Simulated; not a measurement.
# VN, alloy series

Take VN in the rock salt structure (space group Fm-3m, No. 225; a = 4.1168 Å) as the base.

The other end (x = 1) is SbN in the rock salt structure (space group Fm-3m, No. 225; a hypothetical phase, not in the database extracts checked): 15.46 Å³/atom, gap zero; this end may not be an ambient phase.

Sb replaces a fraction x of V; each row is one arrangement (x, atoms in the cell, starting space group or random), fully relaxed.

Calculations: PBE, no SOC.

```csv
Sb fraction x,volume per atom (Å³/atom)
0,8.722
"0.25 (Cmmm, 8 atoms)",?
"0.5 (C2/m, 8 atoms)",12.477
"0.5 (P4/mmm, 4 atoms)",12.238
"0.5 (I4_1/amd, 8 atoms)",12.285
1,15.461
```

Question: Fit V(x) = (1 − x) V(0) + x V(1) − b x(1 − x) with the ends held (b = 0 is Vegard's rule) to the rows shown and predict the withheld row.

Answer: Least squares on the printed values gives b = -0.97 Å³/atom, against 10.407 Å³/atom from the straight line alone (largest residual 0.144 Å³/atom); this predicts 10.588 Å³/atom, and the run gives 10.362 Å³/atom, 0.226 lower.

Other magnetic orders, which the real material may have, were not ruled out. These are small ordered cells, not random alloys; other orderings at the same x differ. With Sb present, leaving out spin-orbit coupling can change the band edges. No phonon test of stability was made. Starting moments died away, wholly or in part, for x(Sb) = 0.25, 8 atoms, Cmmm and the base; another magnetic solution may exist. Spin-polarised in the final run: V3SbN4 and VSbN2; the other runs are not. The zero or small gap of SbN can change with the level of theory.
